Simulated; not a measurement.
Input for a four-layer In slab alone, its cell and atoms frozen as in its contact stack with MoS2 (not indium's own relaxed structure):

Input:
```yaml
crystal:
  lattice:
    - [3.153981838, 0.0, 0.0]
    - [-1.576990919, 2.731428395, 0.0]
    - [0.0, 0.0, 32.161]
  atoms:
    - { symbol: In, position: [0.333333333, 0.666666667, 0.464655939] }
    - { symbol: In, position: [0.0, 0.0, 0.555293164] }
    - { symbol: In, position: [0.666666667, 0.333333333, 0.644954627] }
    - { symbol: In, position: [0.333333333, 0.666666667, 0.736137901] }
  symmetry: { detect: true }
basis:
  ecutwfc: 500
  ecutrho_ratio: 4
  xc_grid: 4
kpoints:
  mp_grid: { grid: [15, 15, 1] }
hamiltonian:
  xc: r2scan
  dispersion: none
  pseudopotentials: { kind: paw }
scf:
  n_extra_bands: 16
  occupations: { method: fermi_dirac, width: 0.05 }
  convergence: { dr2_threshold: 0.000000001 }
output:
  eigenvalues: true
efield:
  axis: 3
  dipole_correction: true
```

These are r2SCAN (plane waves to 500 eV, PAW) values and carry that method's errors. Spin–orbit coupling is left out. Its k-point mesh 15×15×1, Fermi–Dirac width 0.05 eV. A dipole correction is on.

Question: What does the end of the output print (band table and long remarks left out, numbers rounded to eight decimals)?

Answer: 
```
SCF converged after 14 iterations
an eigenvalue changed by more than its tolerance at an iteration that met the thresholds in force, so the SCF went on 2 times, its first undamped step at …
Free energy (F): -22446.806012 eV
Harris-Foulkes:  -22446.806012 eV  (|F-HF|=2.66e-10)
Internal energy: -22446.788506 eV  (E = F + TS)
E sigma→0 (E₀):  -22446.797259 eV
Entropy (-TS):   -0.017506 eV (-4.376 meV/atom)
Fermi energy:    1.436065 eV
Dipole field:    D = 0.000107 V/Å  (p = 0.000163 e·Å, saw-weighted, corrected)
Work function:   Φ+ = 3.9137 eV   Φ− = 3.9171 eV
Levels:          The Fermi level and band energies are counted from a zero that moves with the ramp; work functions are not
--- Per-component energies (eV) ---
  E_band       = -582.150795
  E_kinetic    = 966.216845
  E_local      = -67965.088239  (includes V_loc(G=0)·N_el)
  E_nonlocal   = 1466.236036
  E_hartree    = 33291.728027
  E_xc         = -806.225918
  E_vxc        = -431.039445  (∫ρ·V_xc dr)
  E_paw        = -16726.042052  (= ΣΔE_a)
  E_vpaw       = -1232.767505  (= ΣTr[D̂ρ^β])
  E_aug_tail   = 0.000031  (compensation charges beyond the density's cutoff)
  E_vtau       = 30.832490  (kinetic-family band-sum trace: ∫τ·v_τ [+ j·A + Jᵃ·Aᵃ] dr)
  E_efield     = 0.000000  (sawtooth field / dipole correction)
  E_vefield    = 0.000024  (∫n·V_field dr)
  E_ewald      = 27322.524579
  E_core_change = 3.862183  (= ΣΔE_core)
  E_smearing   = -0.017506  (= −TS)
  E_closure    = 0.000000  (closes the sum)
  Σ components = -22446.806012   (vs F -22446.806012, Δ=0.00e0)
```

Cost: very roughly 80 core-seconds.
